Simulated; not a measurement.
Starting structure for a constructed model of the (100) surface of 3C silicon carbide, Si-terminated, top plane replaced by N dimers, 2x1 (bottom of the slab: dihydride, held).

```
CELL_PARAMETERS angstrom
      0.00000     6.19426     0.00000
     -3.09713     0.00000     0.00000
      0.00000     0.00000    24.50000
ATOMIC_POSITIONS crystal
  C  0.25000 0.00000 0.36411
  C  0.75000 0.00000 0.36411
  Si 0.25000 0.50000 0.40880
  Si 0.75000 0.50000 0.40880
  C  0.00000 0.50000 0.45350
  C  0.50000 0.50000 0.45350
  Si 0.00000 0.00000 0.49819
  Si 0.50000 0.00000 0.49819
  C  0.25000 0.00000 0.54289
  C  0.75000 0.00000 0.54289
  Si 0.25000 0.50000 0.58758
  Si 0.75000 0.50000 0.58758
  C  0.00000 0.50000 0.63227
  C  0.50000 0.50000 0.63227
  N  0.13079 0.00000 0.66542
  N  0.36921 0.00000 0.64384
  H  0.39014 0.00000 0.33458
  H  0.10986 0.00000 0.33458
  H  0.89014 0.00000 0.33458
  H  0.60986 0.00000 0.33458
```

Computed with PBE (plane waves to 420 eV, PAW).

Set-up: 20 atoms, 8.1 Å thick at the start with caps and adatoms (thin: gaps and levels are the slab's own); mesh 5x9x1; 0.025 eV smearing; dipole correction on; 8 atoms held, the rest relaxed; start symmetry kept, larger cells not searched; no spin (no spin-polarised run to compare, though such a face may carry moments), no spin-orbit, no U. Held atoms (counted from 1): 1, 2, 3, 4, 17, 18, 19, 20.

Which atoms move most when this structure relaxes, how far, and what energy is gained?

the energy falls by 1.80 eV. It is one candidate, not shown to be the stable structure of the face. Moves over a fifth of the largest (Å, atoms counted from 1):

```csv
atom,Δx,Δy,Δz
N16,0.00,-0.01,0.43
Si11,0.00,0.00,-0.22
C13,0.00,0.21,-0.05
C14,0.00,-0.21,-0.05
Si12,0.00,0.00,0.18
C9,0.00,0.00,-0.13
C10,0.00,0.00,0.12
N15,0.00,0.01,-0.10
```

Path of the relaxation:

| step | E − E_final (eV) |
|---|---|
| 1 | 1.797 |
| 2 | 0.479 |
| 3 | 0.155 |
| 4 | 0.020 |
| 6 | 0.001 |
| 7 | 0.000 |
| 8 | 0.000 |
| 9 | 0.000 |
